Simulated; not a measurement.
Base system: GaN in the zinc blende structure (space group F-43m, No. 216).

```yaml
crystal:
  lattice:
    - [0.00000, 2.27425, 2.27425]
    - [2.27425, 0.00000, 2.27425]
    - [2.27425, 2.27425, 0.00000]
  atoms:
    - { symbol: Ga, position: [0.00000, 0.00000, 0.00000] }
    - { symbol: N, position: [0.25000, 0.25000, 0.25000] }
```

Cartesian axes are those of the cell as printed.

Level of theory: PBE (PAW, without spin-orbit coupling).

It is then changed as follows: the cell is compressed by 3.00 % along z with no lateral relaxation, atoms relaxed at fixed cell.

Predict the stress tensor and what it implies for the stiffness.

Stress of the strained cell less that of the base (GPa, compression positive):
```
   4.41    0.00    0.00
   0.00    4.41    0.00
   0.00    0.00    7.80
```

Then −Δσ_ii/ε with ε = -0.0300 gives secant stiffness values (nonlinear terms included at this strain): C33 ≈ 260 GPa, C13 ≈ 147 GPa and C23 ≈ 147 GPa.

As a check, the harmonic strain energy −½ V₀ Δσ:ε is 8.6 meV/atom; the computed energy rise is 8.5 meV/atom.

Stability against distortions was not tested. This is not the structure that GaN has at room temperature and ambient pressure.
